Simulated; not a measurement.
Consider a (111) superlattice of 4 double layers of InAs and 5 of InSb (both in the zinc blende type), in-plane lattice that of InAs; the cell holds In9As4Sb5.

Computed with PBE (plane waves to 420 eV, PAW). Spin–orbit coupling is left out; with elements this heavy it can move edges by tenths of an eV. Its k-point mesh 9×9×1, Fermi–Dirac width 0.01 eV.

Question: Predict its period and gap.

Answer: 
* **period**: 34.26 Å
* **in-plane lattice vector**: 4.375 Å
* **strain of bulk InSb held on this lattice, in plane and along the normal**: -6.76 %, then +4.25 %
* **PBE gap of the superlattice over the mesh and listed points off it**: under 0.05 eV
